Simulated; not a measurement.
Input:

```yaml
crystal:
  lattice:
    - [-2.46066, 2.39754, 2.39559]
    - [2.43673, -2.47983, 2.45394]
    - [2.50705, 2.52622, -2.47787]
  atoms:
    - { symbol: Ba, position: [0.00000, 0.00000, 0.00000] }
```

No spin polarisation.

All numbers come from an electronic-structure code, PBEsol, PAW, cutoff 420 eV, no SOC. Γ-centred 19×19×19 mesh, Fermi–Dirac width 0.1 eV.

Predict the band gap and stress.


- Band gap = zero
- Stress (xx, yy, zz, yz, xz, xy; compression positive) = (-0.1, -0.1, -0.1, 0.4, 0.1, -0.2) GPa

The cells carry an imposed strain or load. Stability against distortions was not tested. The cell was made from Ba in the bcc (W type) structure (space group Im-3m, No. 229) by this change: strain tensor (xx, yy, zz, yz, xz, xy) = (+1.24, +0.83, −0.69, −1.69, −0.49, +0.95) %.
